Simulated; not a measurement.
Al2CdS4, pressure series

The parent structure is Al2CdS4 (space group I-4, No. 82).

```yaml
crystal:
  lattice:
    - [-2.76063, 2.76063, 5.07689]
    - [2.76063, -2.76063, 5.07689]
    - [2.76063, 2.76063, -5.07689]
  atoms:
    - { symbol: Al, position: [0.50000, 0.50000, 0.00000] }
    - { symbol: Al, position: [0.25000, 0.75000, 0.50000] }
    - { symbol: Cd, position: [0.00000, 0.00000, 0.00000] }
    - { symbol: S, position: [0.40417, 0.86393, 0.99603] }
    - { symbol: S, position: [0.86790, 0.40814, 0.00397] }
    - { symbol: S, position: [0.13607, 0.13210, 0.54024] }
    - { symbol: S, position: [0.59186, 0.59583, 0.45976] }
```

Cell and atoms are relaxed at each pressure.

Level of theory: PBEsol, spin-orbit coupling left out.

| variant | smallest direct gap | gap character | shortest interatomic distance |
|---|---|---|---|
| base | 2.87 eV | indirect, k = (0.222, -0.222, 1/3) in the run's primitive reciprocal basis → Γ | 2.261 Å |
| pressure 0.9 GPa | 2.92 eV | indirect, k = (0.111, 1/3, -1/3) in the run's primitive reciprocal basis → Γ | 2.257 Å |
| pressure 2.1 GPa | – | direct at Γ | 2.250 Å |
| pressure 9 GPa | 3.05 eV | indirect, Γ → Γ–M (20 % along) | 2.212 Å |
| pressure 15 GPa | 2.89 eV | indirect, Γ → M | 2.187 Å |
| pressure 22.5 GPa | 2.71 eV | indirect, Γ → M | 2.160 Å |
| pressure 30 GPa | 2.56 eV | indirect, Γ → M | 2.138 Å |

Load acts through the strain it causes; cell and atoms are relaxed under it. No phonon test of stability was made. Competing high-pressure phases were not computed.
